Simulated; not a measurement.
Consider the surface energy of the TiO2(101) slab, the mean of its two faces. Reaction: 6 TiO2 (anatase) → cell A.

Cell A: a slab of TiO2 (anatase, I4₁/amd) cut along (101), 18 atoms, oblique cell of 3.80 × 5.54 Å (19.8 Å²), symmetry C2/m, 9.4 Å thick under 16 Å of vacuum, in-plane vectors held at the crystal's; planes from bottom to top: (O | TiO | TiO | O) × 3; all atoms within 0.5 Å of the crystal's sites, so no reconstruction; spin state with PBE: run without spin, k-point mesh 8×6×1.
```
TiO2
1.0
    3.79905     0.00000     0.00000
    1.89952     5.20811     0.00000
    0.00000     0.00000    25.44593
O Ti
12 6
Direct
  0.11940   0.76120   0.37013
  0.40491   0.19018   0.40983
  0.76076   0.47848   0.34213
  0.46468   0.07065   0.31546
  0.26768   0.46465   0.50992
  0.55904   0.88192   0.54774
  0.91273   0.17455   0.49008
  0.62136   0.75728   0.45226
  0.41964   0.16071   0.65787
  0.71572   0.56855   0.68454
  0.06100   0.87799   0.62987
  0.77549   0.44902   0.59017
  0.31137   0.37727   0.35130
  0.58062   0.83876   0.37005
  0.45309   0.09383   0.48854
  0.72732   0.54536   0.51146
  0.59978   0.80043   0.62995
  0.86904   0.26192   0.64870
```

Reference: TiO2 (anatase, I4₁/amd), 6 atoms in the cell, a perfect crystal on lattice vectors that match the other cells'; spin state with PBE: run without spin, k-point mesh 8×6×8 on the run's own vectors.

Plane-wave PAW calculations with the program, its default PAW set, cutoff 420 eV, 500 eV for r2SCAN. The structures are at rest with PBE, within the held lattices; other levels are single points on them. HSE06 runs on coarser k-point meshes, mended by the PBE difference between the two meshes. Neutral cells; Fermi-Dirac smearing of at most 0.05 eV in the solids, energies taken to zero width. The lattices are those relaxed with PBE, so at other levels the solids can be strained, which adds to the spread. A dispersion term (D3(BJ), or D4 for r2SCAN) was computed beside these levels and is taken off wherever the name lacks it. Nuclei at rest; no vibrational terms. The structures are the rest points that the relaxations reached, not proven lowest. No correction for cell size.

Q: What is the computed value (HSE06)?

A: 0.58 J/m², for 6 TiO2 (anatase) → cell A.

Q: How does the value move with the functional?

A: 
```tsv
Functional	value (J/m²)	less HSE06
r2SCAN	0.66	0.08
```

The levels span 0.08 J/m², from HSE06 (0.58) to r2SCAN (0.66).
